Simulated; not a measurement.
Step 7 of a relaxation of a melt-quenched model of amorphous Hf18O39In2. It is a model cell: composition and starting density were chosen by hand, and all elements were melted together.

```
CELL_PARAMETERS angstrom
      9.22370     0.26882     0.29716
      0.26882     9.19907    -0.11073
      0.29716    -0.11073     9.06630
ATOMIC_POSITIONS crystal
  Hf 0.76890 0.56188 0.66878
  Hf 0.08414 0.21843 0.14709
  Hf 0.57303 0.03744 0.54862
  Hf 0.25470 0.95701 0.38680
  Hf 0.49144 0.75702 0.87721
  Hf 0.15927 0.85565 0.05614
  Hf 0.24914 0.06834 0.73932
  Hf 0.78901 0.91578 0.80792
  Hf 0.65724 0.36182 0.30457
  Hf 0.13680 0.38206 0.48048
  Hf 0.33298 0.53159 0.12011
  Hf 0.92446 0.27415 0.83056
  Hf 0.47850 0.37364 0.71953
  Hf 0.88597 0.59389 0.02004
  Hf 0.59053 0.70332 0.28338
  Hf 0.93319 0.73748 0.38146
  Hf 0.77185 0.03147 0.15304
  Hf 0.91111 0.13509 0.47490
  O  0.74037 0.51670 0.16716
  O  0.62293 0.95293 0.99270
  O  0.19253 0.39861 0.24311
  O  0.27827 0.06267 0.16719
  O  0.21973 0.87560 0.62475
  O  0.97202 0.38055 0.02205
  O  0.48754 0.87656 0.39833
  O  0.14682 0.16732 0.92950
  O  0.99929 0.00423 0.14780
  O  0.73079 0.69449 0.87413
  O  0.73180 0.61491 0.44350
  O  0.47720 0.50397 0.29478
  O  0.41165 0.37762 0.97298
  O  0.72604 0.37450 0.78525
  O  0.87496 0.76402 0.62590
  O  0.35586 0.09722 0.52801
  O  0.99395 0.82112 0.89751
  O  0.32551 0.92417 0.90199
  O  0.58870 0.29219 0.51933
  O  0.08641 0.60160 0.47280
  O  0.84361 0.10513 0.93797
  O  0.50171 0.68517 0.08517
  O  0.73561 0.02981 0.38776
  O  0.78304 0.07693 0.65637
  O  0.59832 0.20117 0.17942
  O  0.02522 0.67475 0.15993
  O  0.45245 0.15781 0.77712
  O  0.25523 0.78258 0.24109
  O  0.58705 0.88588 0.70752
  O  0.06300 0.17439 0.66316
  O  0.77309 0.80721 0.21191
  O  0.86382 0.23253 0.26156
  O  0.96551 0.52379 0.78553
  O  0.12002 0.17303 0.38075
  O  0.02263 0.92407 0.42740
  O  0.27435 0.66014 0.94032
  O  0.28619 0.40437 0.63278
  O  0.91588 0.36628 0.52737
  O  0.53326 0.58596 0.72052
  In 0.10014 0.70123 0.70448
  In 0.44894 0.13542 0.01697
```

All values below come from PBE, scalar-relativistic without spin-orbit coupling (plane waves to 420 eV, PAW). Sampling: the zone centre alone; Fermi-Dirac width 0.02 eV; no spin polarisation.

Problem. Predict the force on each atom.

Solution. 
```tsv
atom	Fx	Fy	Fz
Hf1	0.07	0.11	0.00
Hf2	-0.04	-0.01	0.23
Hf3	-0.23	0.19	0.16
Hf4	-0.01	0.01	-0.07
Hf5	0.10	-0.17	-0.02
Hf6	-0.02	0.04	0.20
Hf7	-0.02	-0.12	-0.09
Hf8	0.05	-0.02	0.13
Hf9	0.31	-0.04	0.26
Hf10	0.30	0.15	-0.20
Hf11	-0.11	0.02	0.12
Hf12	0.05	0.14	-0.28
Hf13	0.06	-0.09	0.07
Hf14	0.04	0.04	0.03
Hf15	-0.01	-0.15	0.05
Hf16	0.07	-0.08	-0.01
Hf17	0.02	0.01	0.05
Hf18	0.20	-0.08	-0.09
O19	0.10	0.21	-0.10
O20	0.09	-0.04	-0.04
O21	-0.01	-0.05	-0.02
O22	0.01	-0.03	0.04
O23	0.03	-0.01	0.02
O24	-0.10	0.09	0.03
O25	-0.02	-0.03	-0.11
O26	0.07	-0.02	-0.19
O27	0.04	-0.16	-0.10
O28	0.03	0.01	0.10
O29	0.09	0.03	0.03
O30	-0.11	0.15	0.06
O31	0.04	0.10	0.00
O32	-0.01	0.00	0.02
O33	0.12	-0.03	0.02
O34	0.01	0.04	0.08
O35	-0.02	-0.02	0.00
O36	0.03	0.07	0.02
O37	0.09	-0.01	0.00
O38	-0.10	0.01	0.05
O39	-0.12	0.04	0.06
O40	0.04	0.04	-0.06
O41	0.08	0.04	-0.05
O42	0.02	0.04	0.08
O43	-0.20	-0.35	-0.32
O44	-0.05	-0.05	-0.03
O45	0.06	-0.07	-0.10
O46	0.02	0.03	-0.06
O47	0.09	-0.11	-0.09
O48	-0.15	-0.11	0.04
O49	-0.06	0.00	-0.07
O50	-0.07	0.05	0.10
O51	-0.01	0.07	0.10
O52	-0.12	0.09	0.03
O53	-0.09	0.00	-0.02
O54	-0.14	0.05	-0.01
O55	-0.16	0.02	-0.14
O56	-0.12	-0.02	0.08
O57	-0.03	0.08	0.04
In58	-0.17	-0.07	-0.16
In59	-0.01	-0.01	0.16
```
(forces in eV/Å)
